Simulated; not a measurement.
Data:

Host crystal: wurtzite GaN, with a band gap (PBE, scalar-relativistic without spin-orbit coupling).

End structure of Li on the 1x1 (10-10) surface of wurtzite GaN (cut with top plane Ga + N), one in a 2x1 cell, started at the site 'top Ga #2':

```
CELL_PARAMETERS angstrom
      6.43695     0.00000     0.00000
      0.00000     5.24310     0.00000
      0.00000     0.00000    28.50000
ATOMIC_POSITIONS crystal
  Ga 0.25000 0.02811 0.34683
  Ga 0.75000 0.02811 0.34683
  N  0.25000 0.37330 0.33765
  N  0.75000 0.37330 0.33765
  Ga 0.00000 0.49269 0.36591
  Ga 0.50000 0.49269 0.36591
  N  0.00000 0.86834 0.36879
  N  0.50000 0.86834 0.36879
  Ga 0.00000 0.00004 0.43656
  Ga 0.50000 0.00004 0.43656
  N  0.00000 0.37432 0.43473
  N  0.50000 0.37432 0.43473
  Ga 0.25000 0.49484 0.46645
  Ga 0.75000 0.49484 0.46645
  N  0.25000 0.87236 0.46737
  N  0.75000 0.87236 0.46737
  Ga 0.25411 0.99614 0.53324
  Ga 0.74589 0.99614 0.53324
  N  0.25259 0.37280 0.53257
  N  0.74741 0.37280 0.53257
  Ga 0.00000 0.49686 0.56279
  Ga 0.50000 0.49874 0.56535
  N  0.00000 0.87168 0.56327
  N  0.50000 0.87495 0.56787
  Ga 0.00000 0.99464 0.62796
  Ga 0.50000 0.99359 0.63722
  N  0.00000 0.36935 0.62886
  N  0.50000 0.37207 0.63321
  Ga 0.24534 0.51663 0.65860
  Ga 0.75466 0.51663 0.65860
  N  0.23882 0.87692 0.66543
  N  0.76118 0.87692 0.66543
  Li 0.00000 0.90122 0.71245
```

Set-up: 33 atoms, 9.3 Å thick at the start under the adsorbate (thin: gaps and levels are the slab's own); mesh 3x4x1; 0.01 eV smearing; dipole correction on; 16 atoms held, the rest relaxed; start symmetry kept, larger cells not searched; spin-polarised, ending with about 0.2 μB a cell, a value that depends on the mesh; orders that need a larger cell were not tried, no spin-orbit, no U, no dispersion correction. The slab shows no gap over 0.04 eV on its mesh. At the end it is bonded to Ga + 2 N. In PBE this state lies 0.09 eV over the lowest of the starts that converged ('hollow Ga-Ga-N-N').

A negative adsorption energy means that the adsorbate is more stable on the surface than in its reference.

### Question
What change of the step from the bottom to the top vacuum level, against the clean slab does PBE give?

### Answer
-1.47 eV

### Question
Estimate the adsorption energy against an atom of bcc Li that PBE returns for this input.

### Answer
-0.50 eV

### Question
Predict the work function of the top face from PBE.

### Answer
2.56 eV
